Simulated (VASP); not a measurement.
## BN: band gap against strain

BN (zinc blende, F-43m, 5.753 Å³/atom and stress up to 0.30 GPa in the relaxed cell, cube axes along x, y and z) under a strain ε along a cube axis (axis z), the other axes held. LDA in VASP (plane waves, PAW), 600 eV, 14×14×14 Γ-centred mesh, Gaussian smearing 0.05 eV; ions are relaxed, or left where forces stay under 0.02 eV/Å, within the symmetry of each cell. Gaps are the smallest on the run's k-mesh, which can miss an edge that lies off it, without spin-orbit coupling; in all rows the valence edge lies at Γ and the conduction edge at about 1.8 Å⁻¹ from Γ.

Here s stands for strain and Eg for gap.

```csv
strain (%),gap (eV)
-3.00,?
-1.50,4.11
-1.00,4.20
-0.50,4.29
0.00,4.37
```

Taking a straight line for Eg over the 4 complete rows: Means: s -0.75000, Eg 4.243. About the means, the sum of products is 0.21750 and the sum of squares of s is 1.2500; the slope is their ratio. Least squares gives Eg = 4.373 + 0.1740·s. Residuals (row less fit): -0.002, 0.001, 0.004, -0.003; standard error 0.004 (degrees of freedom: 2). Over these rows the gap moves by 17.4 ± 0.3 eV per unit strain.

Question: Estimate the missing Eg (s = -3.00); what did the run itself give?

Answer: Eg = 4.373 + 0.1740 × (-3.0) = 3.851 eV. The calculation gives 3.84 eV, 0.011 eV below the prediction (2.1 % of the range of Eg in the table). The row lies outside the fitted rows, so this is an extrapolation. The scatter of the fitted rows lies at the last printed digit.

Rows are the converged runs of the series near zero and its far end; series whose fitted rows scatter by over a few per cent of the range, as at a crossing or softening among them, aren't shown in this form, nor equations of state whose B0' disagrees with the runs' pressures. Most that stay on the fit to the last digits aren't either.
